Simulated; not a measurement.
# Element substitutions in TlSnCl3

The reference is TlSnCl3 in the cubic perovskite structure (space group Pm-3m, No. 221; a = 5.5778 Å).

Each row replaces one element on all its sites; cell and atoms are relaxed.

Levels (PAW): PBE (420 eV, without spin-orbit coupling); r2SCAN (500 eV, scalar-relativistic without spin-orbit coupling).

The base cell above is that of PBE; each level relaxes its own structures.

| case | lattice parameter a, PBE | lattice parameter a, r2SCAN |
|---|---|---|
| Tl → Hg | 5.350 Å | (withheld) |
| Sn → Sb | 5.533 Å | 5.472 Å |
| Sn → Pd | 4.976 Å | (withheld) |

Task: Some entries are withheld; estimate them.

Result: 
- Tl → Hg, lattice parameter a, r2SCAN: 5.252 Å
- Sn → Pd, lattice parameter a, r2SCAN: 4.923 Å

PBE lies above r2SCAN in every row, by 0.054 Å to 0.099 Å. They put the cases in the same order.

A substituted structure can be a hypothetical phase: it was relaxed in the symmetry of its start and not tested for stability. No Hubbard U is applied, and the spin state is the run's own (TlPdCl3 without spin polarisation); the real compound may be an antiferromagnetic insulator. No spin polarisation for SnHgCl3 (odd electron count) and TlSbCl3 (odd electron count). TlSnCl3 in this structure type is a model phase that may not exist.
